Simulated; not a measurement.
**ZnInGaO4, response to strain**

The reference is an ordered model of ZnInGaO₄ (space group R3m, No. 160), with Ga and Zn in separate layers; in the real crystal they share their sites in a disordered way.

```xyz
7
Lattice="1.6780 0.9688 8.7047 -1.6780 0.9688 8.7047 0.0000 -1.9376 8.7047" Properties=species:S:1:pos:R:3 pbc="T T T"
In     0.0000     0.0000    26.0335
Ga     0.0000     0.0000     5.5611
Zn     0.0000     0.0000    20.4001
O      0.0000     0.0000     3.5640
O      0.0000     0.0000    22.9534
O      0.0000     0.0000     7.5411
O      0.0000     0.0000    18.4029
```

Cartesian axes are those of the cell as printed.

Strains are applied to the cell and any free atomic positions relax; under biaxial strain the out-of-plane vector relaxes too.

Levels (PAW, earlier PAW set): PBE (420 eV, without spin-orbit coupling); r2SCAN (500 eV, no SOC).

The base cell above is that of PBE; each level relaxes its own structures.

```tsv
case	shift of the gap caused by the change, PBE	shift of the gap caused by the change, r2SCAN
biaxial strain −0.54 %, plane normal [001], relaxed out of plane	0.00 eV	0.00 eV
biaxial strain +4.09 %, plane normal [001], relaxed out of plane	-0.27 eV	-0.22 eV
isotropic strain +2.22 %	-0.24 eV	-0.25 eV
uniaxial strain ε_yy = +1.02 %	-0.04 eV	-0.05 eV
tensor shear ε_xz = +1.54 %	-0.01 eV	-0.02 eV
```

The two levels differ by at most about 0.05 eV. They swap the two largest shifts: the biaxial strain of +4.09 % lowers the gap most in PBE, the isotropic strain in r2SCAN.

No phonon test of stability was made.
